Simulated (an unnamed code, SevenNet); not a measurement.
For ZnCl2 (P4₂/nmc, No. 137), the machine-learned potential SevenNet-0 (trained on PBE and PBE+U data) gives:

| Property | Value |
|---|---|
| lattice parameter a | 3.737 Å |
| c axis length | 13.967 Å |

What does LDA (plane waves, PAW; the unnamed code) give for the same quantities?


- lattice constant a: 3.591 Å (falls by 3.9 %)
- lattice parameter c: 10.277 Å (decreases by 26 %)

Changes are worked out from the printed values.

Unless a cell is named, each level is at its own relaxed cell (SevenNet-0 32.51, LDA 22.09 Å³/atom).

Caveats: the cell comes from a level without a dispersion term, which matters for the spacing of layers, chains or molecules (LDA, and also SevenNet-0, whose PBE training data have no such term); the cell moved over 20 % in volume from its start (SevenNet-0). The unnamed code's density-functional and Hartree–Fock values are scalar-relativistic unless marked +SOC, with PAW data made under PBE.
